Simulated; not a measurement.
Adsorption energy and surface dipole of H on the 1x1 (100) surface of rock-salt HfC (cut with top plane C + Hf), one in a 2x2 cell, started at the site 'top C', worked from the runs' numbers; total energies count from the potentials' own zero.

These are RPBE, at the PBE geometry (plane waves to 420 eV, PAW) values and carry that method's errors.

Set-up: 33 atoms, 7.0 Å thick at the start under the adsorbate (thin: gaps and levels are the slab's own); mesh 4x4x1; 0.1 eV smearing; dipole correction on; single point; on the structure that PBE left under its start's symmetry; no spin, no spin-orbit, no U, no dispersion correction. At the end it is bonded to C. In PBE it is, or lies within 0.03 eV of, the lowest of the starts that converged; the order may differ at this level.

| quantity | value |
|---|---|
| slab with the adsorbate | -255812.609 eV |
| clean slab, same cell and mesh | -255796.296 eV |
| reference, ½ H2(g) | -16.036 eV |
| area of the cell | 43.27 Å² |
| change of the step from the bottom to the top vacuum level | -0.590 eV |

Question: What is the adsorption energy against this reference?

Answer: E(slab + adsorbate) − E(slab) − E(reference) = -0.28 eV, so in this state the adsorbate is more stable than in the reference, at a coverage of 2.31 a nm².

Question: What dipole does adsorption add to the slab along the outward normal (Helmholtz relation, ε₀ = 0.005526 e/(V·Å))?

Answer: p = −ε₀·A·ΔV = 0.141 e·Å = 0.68 D; its positive end points to the vacuum, which lowers the vacuum level.
